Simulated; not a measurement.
We consider cubic perovskite BaMoO3, described by PBEsol-D3(BJ) (PAW).

Settings: plane-wave cutoff 520 eV, 14×14×14 k mesh, Fermi–Dirac smearing 0.05 eV, no spin polarisation, scalar-relativistic PAW data made under PBE.

Pressure at four volumes; x = ln(V/12.663 Å³). One pressure is withheld.

| V (Å³/atom) | x | P (GPa) |
|---|---|---|
| 11.904 | -0.0618 | ? |
| 12.157 | -0.0408 | 9.25 |
| 12.663 | 0.0000 | 0.00 |
| 13.423 | 0.0583 | -10.52 |

Pass a parabola P(x) through the three rows shown, estimate the bulk modulus and its pressure derivative near zero pressure, and predict the withheld pressure.

Slopes between the rows: (0.00 − (9.25))/(0.0000 − (-0.0408)) = -226.72 and (-10.52 − (0.00))/(0.0583 − (0.0000)) = -180.45 GPa. Their difference over the span 0.0991 is c = 46.27/0.0991 = 466.9 GPa, so P(x) = 9.25 + (-226.72)(x − (-0.0408)) + 466.9 (x − (-0.0408))(x − (0.0000)). At the middle row B = −dP/dx = −[-226.72 + 466.9 × 0.0408] = 207.7 GPa, and B′ = dB/dP = 2c/B = 4.5. At x = -0.0618 the parabola gives 14.62 GPa; the run gives 14.71 GPa. The Birch–Murnaghan fit to the energies at all volumes has B0 = 206 GPa and B′ = 4.6.

Note: the run has no spin polarisation, so it can have missed a magnetic state; the cell was held cubic at every volume, so distorted structures were not tested.

Spin–orbit coupling is not included; it can shift volumes and moduli.
